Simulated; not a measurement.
Consider GaS in the beta-GaS type structure (space group P6_3/mmc, No. 194; layered, stacked along the Cartesian z axis).

```yaml
crystal:
  lattice:
    - [3.59064, 0.00000, 0.00000]
    - [-1.79532, 3.10958, 0.00000]
    - [0.00000, 0.00000, 15.44873]
  atoms:
    - { symbol: Ga, position: [0.33333, 0.66667, 0.17077] }
    - { symbol: Ga, position: [0.66667, 0.33333, 0.67077] }
    - { symbol: Ga, position: [0.66667, 0.33333, 0.82923] }
    - { symbol: Ga, position: [0.33333, 0.66667, 0.32923] }
    - { symbol: S, position: [0.33333, 0.66667, 0.60035] }
    - { symbol: S, position: [0.66667, 0.33333, 0.10035] }
    - { symbol: S, position: [0.66667, 0.33333, 0.39965] }
    - { symbol: S, position: [0.33333, 0.66667, 0.89965] }
```

Cartesian axes are those of the cell as printed.

All numbers come from PBE-D3(BJ) (PAW; 420 eV plane waves; spin-orbit coupling left out).

Before the change:

The valence-band top at Γ is 0.00, -1.42, -1.42 eV. The band gap is 1.56 eV.

Perturbation: the symmetric strain tensor [-0.0075 0.0013 -0.0089; 0.0013 -0.0018 0.0236; -0.0089 0.0236 -0.0149]; the atoms relax in the strained cell.

Q: Estimate the effect on the valence-band top at Γ.

A: The valence-band top at Γ (three highest levels, from the VBM) changes from 0.00, -1.42, -1.42 eV to 0.00, -1.45, -1.51 eV.

Q: What happens to the stress?

A: The stress (xx, yy, zz, yz, xz, xy; compression positive) amounts to (1.18, 0.58, 1.04, -0.45, 0.17, -0.07) GPa.

Q: What happens to the band gap?

A: The band gap decreases by 0.152 eV (1.56 eV → 1.40 eV).

Whether these cells are dynamically stable was not tested.
